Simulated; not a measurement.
Surface energy of the (110) surface of zinc-blende GaAs in its 1x1 cell (cut with top plane As + Ga, bottom plane As + Ga), outermost plane spacing 2.03 Å in the ideal cut, worked from total energies, which count from the potentials' own zero.

Method: PBE (plane waves to 420 eV, PAW).

Model: 14-atom slab, As7Ga7, 12.2 Å thick at the start, 6x5x1 mesh, Fermi-Dirac 0.025 eV, dipole correction, all atoms relaxed; symmetry of the start imposed; no spin, no spin-orbit, no U.

| quantity | value |
|---|---|
| slab, As7Ga7 | -60477.3395 eV |
| bulk cell, AsGa, on the slab's in-plane mesh | -8639.8550 eV |
| area of one face | 23.343 Å² |

**Question.** What surface energy follows, as the mean over the slab's two faces?

**Answer.** the slab holds N = 7 bulk cells, so E(slab) − N·E(bulk) = 1.645 eV. Divided by 2A = 46.69 Å² this is 35.2 meV/Å², and with 1 eV/Å² = 16.02 J/m², γ = 0.56 J/m².
